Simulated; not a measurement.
ZrNi₄Zn (F-43m), PBEsol, DFPT electron-phonon coupling, linearised Boltzmann equation. Phonon-limited resistivity 35.9 μΩ·cm at 300 K, 48.3 μΩ·cm at 400 K, current-weighted mean free path 5.3 nm, Drude plasma energy 2.77 eV.

Task: What Drude relaxation time do resistivity and plasma energy imply?

Result: ω_p = 4.21e15 s⁻¹, so τ = 1/(ε₀ ω_p² ρ) = 17.8 fs, a damping ħ/τ of 37.1 meV.

Task: Estimate the resistivity of a 80 nm square wire with diffuse walls from ρ ≈ ρ₀(1 + 3ℓ/4d).

Result: 1 + 0.75 × 5.3/80 = 1.05, so ρ ≈ 37.7 μΩ·cm and a line 1 μm long has 58.9 Ω. The formula is the free-electron limit for d well above ℓ; grain boundaries add to it.

Task: What temperature coefficient of resistance follows, and how does it compare with 1/T?

Result: (ρ₄₀₀ − ρ₃₀₀)/(100 K × ρ₃₀₀) = 3.45×10⁻³ K⁻¹, against 1/T = 3.33×10⁻³ K⁻¹ for a resistivity proportional to T. It lies higher because phonons are still being populated at 300 K; impurities would add a constant and lower it.

A metal at this level (no band gap). Only scattering by harmonic phonons is included (no impurities, grain boundaries, electron-electron scattering or thermal expansion). Spin-orbit coupling is left out. Halving the electron mesh (24x24x24) moves the resistivity by up to 4 % at 300 K, the mean free path by up to 3 %. Smearing 0.20 eV; phonons on a 4x4x4 q mesh, which this run doesn't test.

Formula and space group known from diffraction (Crystallography Open Database), not checked to be the room-temperature form: ZrNi4Zn (F-43m). Treated as nonmagnetic (a ferromagnetic start lost its moment, other orders weren't tried): ZrNi4Zn (F-43m).
